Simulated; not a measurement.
# Pressure series in SnSe

Base system: SnSe in the GeS type structure (space group Pnma, No. 62; a = 11.5358 Å, b = 4.1209 Å, c = 4.5782 Å; layered, stacked along the Cartesian x axis).

Cell and atoms are relaxed at each pressure.

All numbers come from an electronic-structure code, r2SCAN+rVV10, PAW, cutoff 500 eV, scalar-relativistic without spin-orbit coupling.

Task: Only one of these keeps a band gap. Which?
A) pressure 4.5 GPa
B) pressure 15 GPa
C) pressure 9 GPa

Result: A, pressure 4.5 GPa. Computed: pressure 4.5 GPa: 0.31 eV; pressure 15 GPa: zero; pressure 9 GPa: zero

The mesh was chosen for an insulator and is coarse for the gapless case. Load acts through the strain it causes; cell and atoms are relaxed under it. Whether these cells are dynamically stable was not tested. Competing high-pressure phases were not computed. The final runs are not spin-polarised. Along this pressure series the structure jumps between pressure 9 GPa and pressure 15 GPa; cells beyond that are another form of it. The zero or small gap of SnSe under pressure 15 GPa and SnSe under pressure 9 GPa can change with the level of theory.
